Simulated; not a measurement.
Starting geometry of a relaxation of a model of amorphous Al₂₈O₄₅Mo, as a machine-learned potential (CHGNet) left it. It is a model cell: composition and starting density were chosen by hand, and all elements were melted together.

```
CELL_PARAMETERS angstrom
      9.36102     0.00000     0.00000
      0.00000     9.36102     0.00000
      0.00000     0.00000     9.36102
ATOMIC_POSITIONS crystal
  Al 0.63164 0.21172 0.40635
  Al 0.51350 0.59427 0.84861
  Al 0.74324 0.94398 0.28627
  Al 0.21028 0.31274 0.06314
  Al 0.93986 0.16264 0.22794
  Al 0.25345 0.37180 0.74021
  Al 0.74331 0.41721 0.04635
  Al 0.05090 0.87146 0.08654
  Al 0.93513 0.78200 0.51570
  Al 0.78469 0.69714 0.05225
  Al 0.24498 0.23538 0.39703
  Al 0.39997 0.86987 0.87732
  Al 0.99051 0.52940 0.78409
  Al 0.89909 0.21085 0.92427
  Al 0.44435 0.40582 0.20975
  Al 0.38818 0.07054 0.58779
  Al 0.35883 0.02664 0.19291
  Al 0.46961 0.50172 0.52612
  Al 0.50224 0.72635 0.16893
  Al 0.91674 0.88414 0.78194
  Al 0.19372 0.05052 0.89265
  Al 0.94393 0.11760 0.52574
  Al 0.61744 0.79883 0.59717
  Al 0.60659 0.14674 0.05852
  Al 0.73567 0.54975 0.36278
  Al 0.70399 0.10722 0.70937
  Al 0.31373 0.82619 0.42757
  Al 0.22142 0.64147 0.01170
  O  0.80028 0.10255 0.39431
  O  0.12279 0.77477 0.44252
  O  0.10734 0.70333 0.14717
  O  0.16720 0.41928 0.33900
  O  0.67129 0.81409 0.15354
  O  0.86108 0.20343 0.66887
  O  0.54191 0.56989 0.26375
  O  0.98520 0.94735 0.60042
  O  0.70480 0.14655 0.89090
  O  0.91892 0.96894 0.19727
  O  0.67651 0.57816 0.94042
  O  0.58019 0.08207 0.25366
  O  0.51355 0.76067 0.76381
  O  0.56823 0.14895 0.58209
  O  0.09729 0.45749 0.63005
  O  0.72291 0.36997 0.39246
  O  0.32219 0.22680 0.19976
  O  0.88223 0.40480 0.89059
  O  0.90718 0.80267 0.96031
  O  0.62707 0.60779 0.53673
  O  0.75754 0.82360 0.43881
  O  0.42800 0.47004 0.72397
  O  0.23994 0.24502 0.88626
  O  0.46127 0.88674 0.53179
  O  0.16042 0.52047 0.87204
  O  0.29836 0.47652 0.10265
  O  0.20903 0.82209 0.90424
  O  0.79290 0.22829 0.11272
  O  0.44491 0.34892 0.40273
  O  0.42086 0.68970 0.99771
  O  0.91962 0.60052 0.43285
  O  0.37712 0.83674 0.24897
  O  0.03635 0.25352 0.08494
  O  0.93879 0.69821 0.70251
  O  0.30259 0.04529 0.40481
  O  0.27581 0.24044 0.59437
  O  0.05397 0.18449 0.38583
  O  0.73307 0.91717 0.71163
  O  0.99974 0.04733 0.87237
  O  0.33090 0.00859 0.75931
  O  0.46614 0.00754 0.01698
  O  0.18910 0.01062 0.08942
  O  0.32577 0.62423 0.48285
  O  0.81087 0.54944 0.17181
  O  0.56144 0.33891 0.07121
  Mo 0.12223 0.56287 0.45234
```

Method: PBE, scalar-relativistic without spin-orbit coupling (plane waves to 420 eV, PAW). Sampling: the zone centre alone; Fermi-Dirac width 0.02 eV; no spin polarisation. The cell may change its shape at fixed volume.

Cut-offs for bonds: Al-Al 2.66 Å, Al-O 2.26 Å, Al-Mo 2.85 Å, O-O 1.58 Å, O-Mo 2.42 Å, Mo-Mo 3.04 Å. Two cations that share two anions don't count as bonded, nor two that share one unless they lie closer than Al-Al 2.59 Å, Al-Mo 2.77 Å, Mo-Mo 2.95 Å.

Q: What does the relaxation do?

A: The energy falls by 15 meV/atom in 16 steps, and the largest force component goes from 2.08 to 0.006 eV/Å. The run converged. Stress components of up to 1.1 GPa stay. Mean coordination at one set of cut-offs (metal atoms count anions alone where O, N, F or Cl are present): Al 4.75 to 4.68, O 3.07 to 3.02, Mo 5.00 to 5.00.

Q: Which 12 atoms move most, and how (Å, apart from the cell's own change and a common shift)?

A: 
```tsv
atom	dx	dy	dz
O49	0.21	-0.31	-0.31
Al25	-0.15	0.21	-0.05
O59	0.17	-0.19	-0.03
O57	-0.18	0.09	0.02
O44	-0.14	0.13	-0.05
O33	-0.07	0.11	-0.15
Al23	-0.12	0.00	0.13
Al1	0.17	-0.04	-0.01
O72	-0.09	0.14	0.01
Al10	-0.13	0.05	-0.06
O66	0.05	0.02	-0.13
O48	-0.11	0.07	0.06
```
